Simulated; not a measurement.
The structure below was relaxed with PBE-D3(BJ) (PAW; 420 eV plane waves; spin-orbit coupling left out), at P = 3 GPa.

```yaml
crystal:
  lattice:
    - [0.00000, 2.80938, 2.80938]
    - [2.80938, 0.00000, 2.80938]
    - [2.80938, 2.80938, 0.00000]
  atoms:
    - { symbol: Ge, position: [0.50000, 0.50000, 0.50000] }
    - { symbol: Ge, position: [0.75000, 0.75000, 0.75000] }
```

Task: Find the space group and the Wyckoff positions.

Result: Space group Fd-3m, origin choice 1 (No. 227); a = 5.619 Å, b = 5.619 Å, c = 5.619 Å, α = 90.00°, β = 90.00°, γ = 90.00°

| atom | site | symmetry | x | y | z |
|---|---|---|---|---|---|
| Ge | 8a | -43m | 0.0000 | 0.0000 | 0.0000 |

Task: Describe the coordination.

Result: The crystal has 8 atoms in its conventional cell. Lattice parameters: a = b = c = 5.619 Å, α = β = γ = 90.00°. Ge sees 4 Ge at 2.433 Å (tetrahedral). (Neighbours: up to the widest gap in distance over summed covalent radii, below 1.35, at either atom.)…

No symmetry-breaking start was tried, so stability is untested.
